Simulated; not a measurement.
# CaBr₂ (Pnnm, No. 58)

Calculation: r²SCAN (PAW).

Run with plane-wave cutoff 500 eV, 6×6×10 k mesh (along the axes of the cell as run), Fermi–Dirac smearing 0.05 eV, scalar-relativistic PAW data made under PBE.

Cell (relaxed at this level):

```yaml
crystal:
  lattice:
    - [6.58715, 0.00000, 0.00000]
    - [0.00000, 6.93488, 0.00000]
    - [0.00000, 0.00000, 4.33658]
  atoms:
    - { symbol: Ca, position: [0.00000, 0.00000, 0.00000] }
    - { symbol: Ca, position: [0.50000, 0.50000, 0.50000] }
    - { symbol: Br, position: [0.26392, 0.33745, 0.00000] }
    - { symbol: Br, position: [0.73608, 0.66255, 0.00000] }
    - { symbol: Br, position: [0.76392, 0.16255, 0.50000] }
    - { symbol: Br, position: [0.23608, 0.83745, 0.50000] }
```

For CaBr₂ (Pnnm, No. 58), the band gap is 5.18 eV (on the SCF k mesh).

Spin–orbit coupling is not included.

Computed values are for the static lattice.

The program is a first-principles code.
